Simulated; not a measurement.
## SnS2 with two functionals

The parent structure is SnS₂ in the CdI2 type structure (space group P-3m1, No. 164; a = 3.669 Å, c = 5.806 Å; layered, stacked along the Cartesian z axis).

(Cell as relaxed with PBE-D3(BJ).)

Levels (PAW): PBE-D3(BJ) (420 eV, scalar-relativistic without spin-orbit coupling); r2SCAN+rVV10 (500 eV, without spin-orbit coupling).

Each level relaxes its own structure.

```json
[
 {"quantity": "volume per atom", "PBE-D3(BJ)": "22.57 Å³", "r2SCAN+rVV10": "[?]"},
 {"quantity": "lattice parameter a", "PBE-D3(BJ)": "3.669 Å", "r2SCAN+rVV10": "[?]"},
 {"quantity": "lattice parameter c", "PBE-D3(BJ)": "5.806 Å", "r2SCAN+rVV10": "[?]"},
 {"quantity": "band gap", "PBE-D3(BJ)": "1.27 eV", "r2SCAN+rVV10": "[?]"},
 {"quantity": "gap character", "PBE-D3(BJ)": "indirect, K–Γ (87 % along) → k = (0, 0.400, 1/3) in the run's primitive reciprocal basis", "r2SCAN+rVV10": "[?]"}
]
```

Q: Predict the r2SCAN+rVV10 column.

A: 
- volume per atom, r2SCAN+rVV10: 23.07 Å³
- lattice parameter a, r2SCAN+rVV10: 3.661 Å
- lattice parameter c, r2SCAN+rVV10: 5.964 Å
- band gap, r2SCAN+rVV10: 1.76 eV
- gap character, r2SCAN+rVV10: indirect, Γ → L–M (33 % along)

PBE-D3(BJ)'s volume per atom lies 0.506 Å³ below r2SCAN+rVV10's (2.2 %); PBE-D3(BJ)'s lattice parameter a lies 0.0085 Å above r2SCAN+rVV10's (0.2 %); PBE-D3(BJ)'s lattice parameter c lies 0.158 Å below r2SCAN+rVV10's (2.6 %); PBE-D3(BJ)'s band gap lies 0.49 eV below r2SCAN+rVV10's; they disagree on the gap character. Neither level is exact; r2SCAN+rVV10 is the comparison here, not a measurement.

No phonon test of stability was made.
